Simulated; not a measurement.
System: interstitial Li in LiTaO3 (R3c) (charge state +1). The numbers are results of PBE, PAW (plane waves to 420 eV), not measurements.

Settings: 120 host sites, the relaxed PBE lattice, the Γ point alone, smearing 0.01 eV, spin-restricted, no image-charge correction. Energies are static. Spin-orbit coupling is left out. The charge state is imposed; whether it is stable for some Fermi level was not computed. Sites that were not tried may lie lower.

Barriers: single points on a 2×2×2 k-point mesh shifted by half a step along c at the bands' geometries.

The step: several atoms move together, Li the farthest; the atom moves 3.10 Å along (0.33, -0.34, 0.05) of the unit cell; the moving atom starts with neighbours 2 O at 2.06, O at 2.09, 2 O at 2.32, O at 2.36 Å and ends with Li at 2.08; 3 O at 2.08, 3 O at 2.11; Ta at 2.51 Å.

Task: Give the migration barrier of this step at the level PBE, PAW.

Result: 1.06 eV, the same both ways. At the saddle the moving atom has neighbours Li at 2.01; O at 1.76, O at 1.84, O at 1.85, O at 1.96 Å. The saddle point's order was not checked.
